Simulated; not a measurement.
Here is the system:

Host crystal: wurtzite GaN, with a band gap (PBE, scalar-relativistic without spin-orbit coupling).

End structure of NH3 on the 1x1 (10-10) surface of wurtzite GaN (cut with top plane Ga + N), one in a 2x1 cell, started at the site 'top Ga #2':

```
CELL_PARAMETERS angstrom
      6.43695     0.00000     0.00000
      0.00000     5.24310     0.00000
      0.00000     0.00000    28.50000
ATOMIC_POSITIONS crystal
  Ga 0.25000 0.02811 0.34683
  Ga 0.75000 0.02811 0.34683
  N  0.25000 0.37330 0.33765
  N  0.75000 0.37330 0.33765
  Ga 0.00000 0.49269 0.36591
  Ga 0.50000 0.49269 0.36591
  N  0.00000 0.86834 0.36879
  N  0.50000 0.86834 0.36879
  Ga 0.00000 0.00004 0.43656
  Ga 0.50000 0.00004 0.43656
  N  0.00000 0.37432 0.43473
  N  0.50000 0.37432 0.43473
  Ga 0.25000 0.49484 0.46645
  Ga 0.75000 0.49484 0.46645
  N  0.25000 0.87236 0.46737
  N  0.75000 0.87236 0.46737
  Ga 0.24998 0.99699 0.53285
  Ga 0.75002 0.99643 0.53268
  N  0.25001 0.37345 0.53216
  N  0.75001 0.37229 0.53187
  Ga 0.99820 0.49929 0.56289
  Ga 0.50182 0.49943 0.56286
  N  0.99939 0.87416 0.56416
  N  0.50064 0.87428 0.56416
  Ga 0.99920 0.99355 0.63133
  Ga 0.50086 0.99359 0.63134
  N  0.99791 0.37158 0.62927
  N  0.50222 0.37160 0.62924
  Ga 0.25011 0.52915 0.64935
  Ga 0.75008 0.51851 0.65878
  N  0.25001 0.87461 0.66081
  N  0.75004 0.87754 0.66252
  N  0.75065 0.30087 0.71951
  H  0.87978 0.32417 0.73989
  H  0.62260 0.32437 0.74023
  H  0.75034 0.10855 0.70442
```

Slab: 36 atoms, 9.3 Å thick at the start under the adsorbate (thin: gaps and levels are the slab's own); k 3x4x1, smearing 0.01 eV, dipole-corrected; 16 atoms held, the rest relaxed; no symmetry held; no spin, no spin-orbit, no U. At the end it is bonded to Ga. In D3-corrected PBE it is, or lies within 0.03 eV of, the lowest of the starts that converged.

A negative adsorption energy means that the adsorbate is more stable on the surface than in its reference.

### Question
What adsorption energy against NH3(g) does PBE with D3(BJ) dispersion give?

### Answer
-33.8 kcal/mol

### Question
Estimate the change of the step from the bottom to the top vacuum level, against the clean slab that PBE with D3(BJ) dispersion returns for this input.

### Answer
-2.09 eV
